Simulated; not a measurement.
## Sr: stress against strain

Sr (fcc, Fm-3m, 54.785 Å³/atom at rest) under an equal strain ε in the (001) plane with the normal axis free, as in a coherent film. PBE in a plane-wave DFT program (PAW, default set), 420 eV, 13×13×13 Γ-centred mesh, Fermi-Dirac smearing 0.05 eV; ions are relaxed within the symmetry of each cell. Stress is positive for a compressed cell.

Here s stands for strain and y for stress xx.

```
strain (%)  stress xx (GPa)
----------  ---------------
-1.50                  0.19
-1.00                  0.12
-0.50                  0.06
0.00                   0.01
0.50                  -0.05
1.00                  -0.09
1.50                  -0.13
3.00                      ?
```

Task: Fit y against s with a straight line, and predict the withheld value at s = 3.00.

Result: Means: s 0, y 0.016. About the means, the sum of products is -0.74500 and the sum of squares of s is 7.0000; the slope is their ratio. Least squares gives y = 0.016 - 0.1064·s. Residuals (row less fit): 0.014, -0.002, -0.009, -0.006, -0.013, 0.000, 0.014; standard error 0.012 (degrees of freedom: 5). The slope gives the biaxial elastic modulus of this plane = 10.6 ± 0.4 GPa. At the withheld row, y = 0.016 - 0.1064 × 3.0 = -0.303 GPa. The calculation gives -0.20 GPa, 0.103 GPa above the prediction (26.4 % of the range of y with the withheld value included). The row lies outside the fitted rows, so this is an extrapolation. From the scatter of the fitted rows alone, a prediction at this place has a standard error of 0.018 GPa, so the miss is 5.7 times that.

One order more, fitted to all 13 runs of the series, follows each within 0.01, so the miss is the next term of a smooth law. In a metal these values are sensitive to mesh and smearing; energies are taken to zero smearing, stresses follow the free energy. Rows are the converged runs of the series near zero and its far end; series whose fitted rows scatter by over a few per cent of the range, as at a crossing or softening among them, aren't shown in this form. Most that stay on the fit to the last digits aren't either.
